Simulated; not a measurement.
## CuI, response to strain

Consider CuI in the zinc blende structure (space group F-43m, No. 216; a = 5.862 Å). Axes: x, y, z lie along the cube axes.

Strains are applied to the cell and any free atomic positions relax.

Method: DFT with LDA, PAW potentials and a 420 eV plane-wave cutoff, scalar-relativistic without spin-orbit coupling.

Candidates:
(a) tensor shear ε_xy = +2.00 %
(b) tensor shear ε_xy = +0.86 %
(c) tensor shear ε_xy = +1.43 %

Notes on the quantities. energy relative to the base: free energy F.

Problem. Order them by energy relative to the base, highest first.

Solution. (a) tensor shear ε_xy = +2.00 % (+3.4 meV/atom), (c) tensor shear ε_xy = +1.43 % (+1.7 meV/atom), (b) tensor shear ε_xy = +0.86 % (+0.6 meV/atom)

No phonon test of stability was made. All final runs are without spin polarisation.
